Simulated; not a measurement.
Take SbP in the rock salt structure (space group Fm-3m, No. 225; a = 5.6004 Å; a hypothetical phase, not in the database extracts checked; relaxed with 0.1 eV smearing) as the base. Axes: x, y, z lie along the cube axes.

The values are results of r2SCAN (PAW; 500 eV plane waves; no spin-orbit coupling), not measurements.

Before the change:

The pressure is 0.0 GPa and the shortest interatomic distance comes out as 2.800 Å.

Perturbation: the cell is stretched by 0.84 % along x with no lateral relaxation; symmetry holds the atoms on their ideal sites in the strained cell.

How does this affect the energy relative to the base?

The energy grows by 0.9 meV/atom.

How does this affect the pressure?

The pressure (mean of the normal stresses, compression positive) goes from zero to -0.6 GPa.

No phonon test of stability was made. The final runs are not spin-polarised.
